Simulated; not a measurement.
We consider CaTiO3 (Pnma, No. 62), described by r²SCAN (PAW).

Numerical settings: plane-wave cutoff 560 eV, 6×6×6 k mesh, Fermi–Dirac smearing 0.01 eV, no spin polarisation, scalar-relativistic PAW data made under PBE.

On both sides of the equilibrium volume: at 10.918 Å³/atom the pressure is 4.02 GPa and the direct gap at Γ 2.864 eV; at 11.364 Å³/atom they are -3.63 GPa and 2.787 eV. The fitted bulk modulus is 191 GPa.

Work out the volume deformation potential of this gap and its pressure coefficient, in two ways.

a_V = dE_g/d ln V = (2.787 − 2.864)/ln(11.364/10.918) = -1.92 eV. Since dP = −B d ln V, dE_g/dP = −a_V/B = 10 meV/GPa. Straight from the pressures: (2.864 − 2.787)/(4.02 − (-3.63)) = 10 meV/GPa. At this level and over this range the gap at Γ widens under pressure.

Note: the relaxation could not lower the start's symmetry, so the cell can be a saddle point above a distorted one; the bulk modulus comes from volumes at which shape and atoms were relaxed.
